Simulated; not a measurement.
## Gap of an alloy cell at several levels: alloys of the layered or low-symmetry type

On the PBE geometry (PBE+D3(BJ) for the tetradymite and GeS types) and on sampled points; hybrids on coarser meshes. Materials are held in the type or stacking named, stable or not, often strained. Rows are the cases that had run and converged at both levels, not a random draw. Left out are cells that changed their structure type and some materials kept out of this collection; a table shows part of the rows. Hybrids took coarser meshes than PBE, which enters small differences. Alloys are single small cells, many of them ordered, named with their space group.

Plane-wave PAW runs of the program at 420 eV; SOC marks spin–orbit coupling, which the other levels lack. These are levels of theory set side by side, not measurements.

| system | PBE (eV) |
|---|---|
| (1) Ge3N32Si21 (56 atoms, P1) | 4.08 |
| (2) BiLaO2Se (20 atoms, C2/m) | 1.99 |
| (3) Ba4HfZr3S12 (20 atoms, P-1) | 1.09 |
| (4) Ba2HfZrS6 (20 atoms, P2_1/c) | 1.15 |
| (6) BaHf2SrS6 (20 atoms, Pmn2_1) | 1.44 |
| (7) Li4NbO12Sb3 (40 atoms, Cc) | 2.25 |
| (8) GeN2OSi (20 atoms, Cc) | 3.52 |
| (10) Li8Nb7O24Sb (40 atoms, R3) | 3.00 |

Task: For which of these will PBE lie farthest from PBE+SOC, and how do the values come out?

Result: Farthest for BiLaO2Se (20 atoms, C2/m), where PBE less PBE+SOC is +0.31 eV.

```
system                            PBE (eV)  HSE06  PBE+SOC
--------------------------------  --------  -----  -------
(1) Ge3N32Si21 (56 atoms, P1)         4.08      –     4.08
(2) BiLaO2Se (20 atoms, C2/m)         1.99   2.78     1.68
(3) Ba4HfZr3S12 (20 atoms, P-1)       1.09   1.88     1.04
(4) Ba2HfZrS6 (20 atoms, P2_1/c)      1.15   1.94     1.08
(6) BaHf2SrS6 (20 atoms, Pmn2_1)      1.44   2.26     1.33
(7) Li4NbO12Sb3 (40 atoms, Cc)        2.25      –     2.25
(8) GeN2OSi (20 atoms, Cc)            3.52   5.07     3.52
(10) Li8Nb7O24Sb (40 atoms, R3)       3.00      –     3.00
```

Task: Over the rows of this table, how does PBE stand against the other levels (in eV)?

Result: 
| against | rows | mean of PBE less it | median | mean size | largest size |
|---|---|---|---|---|---|
| HSE06 | 5 | -0.948 | -0.790 | 0.948 | 1.55 |
| PBE+SOC | 8 | +0.067 | +0.025 | 0.067 | 0.31 |
